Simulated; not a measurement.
W, element substitutions

Consider W in the bcc (W type) structure (space group Im-3m, No. 229).

```xyz
1
Lattice="-1.5846 1.5846 1.5846 1.5846 -1.5846 1.5846 1.5846 1.5846 -1.5846" Properties=species:S:1:pos:R:3 pbc="T T T"
W      0.0000     0.0000     0.0000
```

Each row replaces one element on all its sites; cell and atoms are relaxed.

Level of theory: r2SCAN (PAW; 500 eV plane waves; spin-orbit coupling left out).

| variant | shortest interatomic distance | density |
|---|---|---|
| base | 2.745 Å | 19.18 g/cm³ |
| W → Ir | 2.674 Å | 21.68 g/cm³ |
| W → Sn | (withheld) | 7.35 g/cm³ |
| W → Hf | 3.065 Å | (withheld) |
| W → I | 3.601 Å | 5.86 g/cm³ |

**Question.** Some entries are withheld; estimate them.

**Answer.** 
- W → Sn, shortest interatomic distance: 3.266 Å
- W → Hf, density: 13.37 g/cm³

Whether these cells are dynamically stable was not tested. As relaxed here, Ir is a hypothetical phase, not in the database extracts checked. For Sn and I in this form, whether it has been made was not checked. The final runs are not spin-polarised. Ir has a high density of states at the Fermi level and may be magnetic at this level. This is not the structure that Sn has at room temperature and ambient pressure. This is not the structure that Hf has at room temperature and ambient pressure. Nor is it that of I, which is then a crystal of I₂ molecules.
